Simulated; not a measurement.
We look at the energy of one form of HfO2 over another. The value is E(A) − E(B), in meV per atom.

A: HfO2 (fluorite, Fm-3m), 3 atoms in the cell, k-point mesh 12×12×12 on the run's own vectors.
```yaml
crystal:
  lattice:
    - [0.00000, 2.54905, 2.54905]
    - [2.54905, 0.00000, 2.54905]
    - [2.54905, 2.54905, 0.00000]
  atoms:
    - { symbol: Hf, position: [0.00000, 0.00000, 0.00000] }
    - { symbol: O, position: [0.75000, 0.75000, 0.75000] }
    - { symbol: O, position: [0.25000, 0.25000, 0.25000] }
```

B: HfO2 (P2₁/c), 12 atoms in the cell, k-point mesh 8×8×8 on the run's own vectors.
```cif
data_Hf4O8
_chemical_formula_sum 'Hf4 O8'
_space_group_name_H-M_alt 'P 1'
_space_group_IT_number 1
_cell_length_a 5.16189
_cell_length_b 5.21221
_cell_length_c 5.35288
_cell_angle_alpha 90.000
_cell_angle_beta 99.664
_cell_angle_gamma 90.000
loop_
_space_group_symop_operation_xyz
  'x, y, z'
loop_
_atom_site_label
_atom_site_type_symbol
_atom_site_fract_x
_atom_site_fract_y
_atom_site_fract_z
_atom_site_occupancy
Hf1 Hf 0.27574 0.45712 0.70839 1
Hf2 Hf 0.72426 0.54288 0.29161 1
Hf3 Hf 0.72426 0.95712 0.79161 1
Hf4 Hf 0.27574 0.04288 0.20839 1
O1 O 0.44918 0.74282 0.97664 1
O2 O 0.55082 0.25718 0.02336 1
O3 O 0.55082 0.24282 0.52336 1
O4 O 0.44918 0.75718 0.47664 1
O5 O 0.06709 0.32854 0.34853 1
O6 O 0.93291 0.67146 0.65147 1
O7 O 0.93291 0.82854 0.15147 1
O8 O 0.06709 0.17146 0.84853 1
```

Computed with an electronic-structure code (plane waves, PAW), its PAW set soft_1, cutoff 420 eV. The structures are at rest with PBE; other levels are single points on them. HSE06 runs on coarser k-point meshes, mended by the PBE difference between the two meshes. Neutral cells; Fermi-Dirac smearing of at most 0.05 eV in the solids, energies taken to zero width. The lattices are those relaxed with PBE, so at other levels the solids can be strained, which adds to the spread. A dispersion term (D3(BJ), or D4 for r2SCAN) was computed beside these levels and is taken off wherever the name lacks it. Space groups of crystals are read within 0.01 Å. Nuclei at rest; no vibrational terms. No structure search was made; lower ones may exist. Spin-orbit coupling is left out. No phonons were computed, so the higher form may be unstable once its symmetry is let go.

Task: Give the value at the level HSE06.

Result: 76 meV/atom for A less B, so HfO2 (P2₁/c) (B) lies lower.

Task: List the value at the remaining levels and say how far they part.

Result: 
```
Functional  value (meV/atom)  less HSE06
----------  ----------------  ----------
PBE                       90          14
```

The levels shown span 14 meV/atom, from HSE06 (76) to PBE (90).

The program is a quantum-chemistry and plane-wave code.
